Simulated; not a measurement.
## Generalised stacking-fault line: GaP (zinc blende), {100} plane, cut in the gap of 1.38 Å between Ga and P layers, slip along 1/2<110> (one of the two unlike <110> directions of this polar plane)

The numbers are results of PBE (plane waves to 420 eV, PAW), not measurements.

One fault in a tilted periodic cell of 12 layers (16.519 Å high, held); atoms relax along the normal alone, which with the held height raises the peaks somewhat. Slip vector 3.893 Å long. k-points: Γ-centred 7×7×2 mesh; occupations: Fermi-Dirac, 0.050 eV; spin polarisation not allowed. Spin-orbit coupling is left out.

(fraction of slip, γ (mJ/m²)): (0.000, 0); (0.083, 101); (0.167, 405); (0.250, 907); (0.333, 1569); (0.417, 2162); (0.500, 2385); (0.583, 2162); (0.667, 1569); (0.750, 907); (0.833, 405); (0.917, 101)

The highest fault energy on the line comes out as 2380 mJ/m² at 0.50 of the slip, the inner minima (faults that can rest on this line) is none on the points computed and the steepest rise (ideal shear stress of rigid slip, from neighbouring points) is 20 GPa. The pressure of the held cell at the peak is -0.51 GPa.
